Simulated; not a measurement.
Results of dielectric-dependent PBEsol hybrid (PAW) for TiO2 (P2₁/c, No. 14, 12 atoms in the cell; start mp-430; high-pressure phase).

Numerical settings: plane-wave cutoff 460 eV, 6×6×4 k mesh (along the axes of the cell as run), Fermi–Dirac smearing 0.01 eV, no spin polarisation, scalar-relativistic PAW data made under PBE.

Cell (relaxed with PBEsol):

TiO₂ is taken in the monoclinic space group P2₁/c (No. 14), Pearson symbol mP12. Conventional cell: a = 4.7808 Å, b = 4.8615 Å, c = 5.0024 Å, α = γ = 90.00°, β = 100.07°. Ti on 4e is surrounded by 1 O at 1.866 Å and 6 O at 1.959–2.186 Å. O1 on 4e sees 4 Ti at 1.996–2.186 Å. O2 on 4e has 1 Ti at 1.866 Å and 2 Ti at 1.959–2.020 Å. (Neighbours: up to the widest gap in distance over summed covalent radii, below 1.35, at either atom; cation-cation and far metal-metal contacts left out.)

Q: What does this level give for the band gap, smallest direct gap on the k points sampled and direct gap at Γ?

A: 
- band gap: 3.39 eV (on the SCF k mesh) (indirect)
- smallest direct gap on the k points sampled: 3.49 eV
- direct gap at Γ: 3.63 eV

Note: cell and atoms aren't relaxed at this level (largest force component 0.13 eV/Å, pressure -3.7 GPa).

Computed values are for the static lattice.

A start named mp-… is a Materials Project structure, which need not be a measured phase.
